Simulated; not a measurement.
Step 1 of the relaxation of O vacancy + N on the O site + N on the O site in polar orthorhombic ZrO2, charge +1: positions (Å) and forces (eV/Å). Computed with PBE, PAW (plane waves to 420 eV). 2×2×2 shifted k-points, spin-polarised from a moment of 1 μB. The relaxation began from the geometry relaxed at the charge before, with small random moves.

```
95
Lattice="10.6476 0.0000 0.0000 0.0000 10.1959 0.0000 0.0000 0.0000 10.2564" Properties=species:S:1:pos:R:3:forces:R:3 pbc="T T T"
Zr     0.1849     1.5108     1.1862   -1.5677    0.8350    0.0163
Zr     2.6427     1.4135     3.9538    1.0639    0.5332    0.7133
Zr     2.7452     3.6787     1.4104    1.0886    0.9134    0.0293
Zr     5.1936     3.7875     3.9217   -0.0779   -0.0584    0.0241
O      1.2357     2.8589    -0.0077   -0.2137   -0.7261    0.4214
N      1.4152     2.4753     2.6400   -0.2226   -0.7199   -0.2598
N      1.7914     0.2914     0.5362   -0.9427    0.5021    0.1347
O      3.3632     4.7349     3.2227   -0.1495   -0.0938   -0.0834
O      3.8492     2.3499     0.0847   -0.2104   -0.0496    0.3373
O      4.2143     2.3857     2.6466   -0.6051    0.0931    0.1169
O      4.5843     4.7840     0.6168   -0.0759   -0.2248   -0.1158
Zr     0.1821     1.3573     6.4209   -0.0979    0.1613   -0.0039
Zr     2.4998     1.3058     9.1179    0.8022    0.9717   -2.4898
Zr     2.8360     3.7693     6.5171    0.2067   -0.0067   -0.1532
Zr     5.1548     3.7650     9.0560    0.1686    0.2946   -0.0248
O      0.7627     0.2727     8.1211    0.0918   -0.1213    0.7426
O      1.3056     2.7367     5.2204   -0.5512   -0.0710   -0.1793
O      1.4593     2.6889     7.7515    0.0403   -0.1910    0.1794
O      1.7993     0.2088     5.4808    0.0788    0.2112   -0.4524
O      3.3940     4.7825     8.3125   -0.0302   -0.0167   -0.0093
O      3.9258     2.4229     5.2351   -0.2290   -0.2041   -0.2176
O      4.1686     2.4109     7.7709   -0.0891   -0.0768    0.0986
O      4.6283     4.8014     5.7351   -0.0744   -0.0978   -0.0079
Zr     0.1487     6.4115     1.3447   -0.1751   -0.3639    0.2205
Zr     2.4828     6.4579     3.9143    0.1847   -0.1441    0.0700
Zr     2.7428     8.9223     1.2897    1.8889   -2.7144    1.2542
Zr     5.1290     8.8310     3.8978    0.3161   -0.2444    0.0169
O      0.7343     5.4106     3.1662   -0.0859   -0.0619   -0.1356
O      1.1700     7.7401     0.0953    0.1957    0.8342   -0.1311
O      1.3735     7.9389     2.6695   -0.1616    0.3154    0.0706
O      1.9502     5.4244     0.6658   -0.0990    0.0315    0.0318
O      3.3638     9.9162     3.0647   -0.5056    0.0417   -0.2649
O      3.8731     7.4961     0.0580   -0.2974    0.2846    0.1496
O      4.0843     7.4389     2.6581   -0.0691    0.1559   -0.1498
O      4.6080     9.8919     0.5139   -0.8523    0.0983    0.2973
Zr     0.1686     6.3952     6.5412    0.0384    0.0618   -0.1467
Zr     2.5248     6.4495     9.0789    0.2153   -0.1371   -0.1395
Zr     2.7916     8.8578     6.4605    0.1127   -0.4759   -0.0014
Zr     5.1647     8.8442     9.0210    0.2462   -0.2053   -0.3537
O      0.7602     5.4210     8.3116   -0.0655   -0.1423    0.0330
O      1.1609     7.7463     5.2548   -0.0149    0.1536   -0.1931
O      1.5130     7.8100     7.8061   -0.0936    0.1137    0.0393
O      1.9794     5.4368     5.7503   -0.0830   -0.0013    0.0577
O      3.4185     9.9039     8.1844   -0.2075    0.3496    0.4246
O      3.8300     7.5154     5.1954   -0.0849    0.0689    0.0767
O      4.1394     7.4901     7.7570   -0.0249   -0.0101   -0.0202
O      4.5479     9.9397     5.6433   -0.1804   -0.0342    0.0059
Zr     5.4888     1.3627     1.3201    0.3190    0.1704    0.2323
Zr     7.8314     1.3529     3.8553   -0.4681   -0.0055    0.3625
Zr     8.1298     3.7470     1.3352   -0.1967    0.2792   -0.1028
Zr    10.4917     3.6637     3.8633    0.2052    0.5245    0.3792
O      6.0951     0.2942     3.1201    0.0917    0.0409   -0.0491
O      6.5319     2.7244     0.0571   -0.0667    0.0369    0.0439
O      6.7779     2.7319     2.6291    0.2656   -0.0233   -0.1371
O      7.2423     0.3450     0.5762    0.1917   -0.1946    0.0855
O      8.7187     4.7403     3.1541    0.0522   -0.1478   -0.0258
O      9.1871     2.3845     0.0102    0.4414    0.1406    0.0944
O      9.4078     2.3655     2.5817    0.0299   -0.3904   -0.1758
O      9.9038     4.7693     0.5557    0.0537   -0.0737    0.0101
Zr     5.5062     1.3658     6.4796    0.1158    0.1687   -0.0948
Zr     7.8237     1.3586     9.0125   -0.2665    0.0008   -0.2951
Zr     8.1718     3.7307     6.4213   -0.2644    0.1475    0.0791
Zr    10.4673     3.7469     8.9558   -0.3470    0.3542   -0.2266
O      6.0801     0.3177     8.2499   -0.0573   -0.0565    0.0174
O      6.5662     2.7217     5.1759    0.1110   -0.0406    0.0143
O      6.8148     2.7306     7.7440    0.0220    0.0175    0.0538
O      7.2637     0.3268     5.6934    0.0820   -0.0344   -0.0534
O      8.7247     4.7996     8.2263    0.1226   -0.0182    0.0678
O      9.2383     2.3471     5.1339    0.1046   -0.0908    0.0225
O      9.4458     2.3690     7.7035    0.1000   -0.0807    0.0237
O      9.9625     4.7282     5.7281    0.0405   -0.0900   -0.0937
Zr     5.4627     6.4834     1.3185   -0.1242   -0.1959    0.1327
Zr     7.7817     6.4161     3.8728   -0.2277    0.1308    0.1939
Zr     8.1637     8.8582     1.3245   -0.7436   -0.4950    0.2607
Zr    10.3683     8.6604     3.9922    0.0762   -0.7642    0.6572
O      6.0432     5.4390     3.1293    0.0645    0.0482   -0.0097
O      6.5250     7.8389     0.0610    0.0680    0.1064   -0.0309
O      6.7619     7.8481     2.6354    0.0857    0.0649   -0.1411
O      7.2513     5.4401     0.5965    0.1071   -0.0643   -0.0054
O      8.9125     9.8926     3.1507    0.0609    0.2712   -0.2900
O      9.1775     7.4834     0.0843    0.1121    0.0485    0.0779
O      9.3686     7.3903     2.6536    0.1635    0.1277   -0.0755
O      9.8187     9.8794     0.5768    1.4316    0.8008   -0.0628
Zr     5.4945     6.4602     6.4892    0.0574    0.0773   -0.1029
Zr     7.8354     6.4664     9.0443   -0.0317   -0.1433   -0.0911
Zr     8.1477     8.8677     6.5073   -0.1540   -0.0215   -0.1568
Zr    10.5367     8.8857     9.0850   -0.7344   -0.6875   -0.8339
O      6.0624     5.4420     8.2985   -0.0691   -0.0906    0.0416
O      6.4988     7.8263     5.1854   -0.0100    0.0001    0.0826
O      6.8072     7.8256     7.7654   -0.0014   -0.0297    0.0409
O      7.2689     5.4239     5.6985    0.0645   -0.0918    0.0125
O      8.7312     9.8833     8.2749    0.1593    0.0098    0.1340
O      9.1668     7.4330     5.2085    0.1289    0.2021   -0.1317
O      9.4875     7.5048     7.7899    0.1200    0.0791    0.0494
O      9.8904     9.8470     5.6835    0.1136    0.1503   -0.0130
```

The cell's energy here lies 0.96 eV above the relaxed end, reached after 9 steps.
